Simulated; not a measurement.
**Response to strain in CaO**

Base system: CaO in the rock salt structure (space group Fm-3m, No. 225).

```
CaO
1.0
    0.00000     2.38356     2.38356
    2.38356     0.00000     2.38356
    2.38356     2.38356     0.00000
Ca O
1 1
Direct
  0.00000   0.00000   0.00000
  0.50000   0.50000   0.50000
```

Cartesian axes are those of the cell as printed.

Strains are applied to the cell and any free atomic positions relax; under biaxial strain the out-of-plane vector relaxes too.

The values are results of PBEsol, scalar-relativistic without spin-orbit coupling, not measurements.

Candidates:
(a) biaxial strain −0.83 %, plane normal [111], relaxed out of plane
(b) biaxial strain +2.08 %, plane normal [111], relaxed out of plane
(c) biaxial strain +1.67 %, plane normal [111], relaxed out of plane
(d) biaxial strain +1.25 %, plane normal [111], relaxed out of plane
(e) biaxial strain +2.50 %, plane normal [111], relaxed out of plane

Notes on the quantities. in-plane stress: mean in-plane stress (compression positive).

### Question
Order them by in-plane stress, lowest first.

### Answer
(e) biaxial strain +2.50 %, plane normal [111], relaxed out of plane (-5.6 GPa), (b) biaxial strain +2.08 %, plane normal [111], relaxed out of plane (-4.8 GPa), (c) biaxial strain +1.67 %, plane normal [111], relaxed out of plane (-3.9 GPa), (d) biaxial strain +1.25 %, plane normal [111], relaxed out of plane (-2.9 GPa), (a) biaxial strain −0.83 %, plane normal [111], relaxed out of plane (+2.1 GPa)

Whether these cells are dynamically stable was not tested.
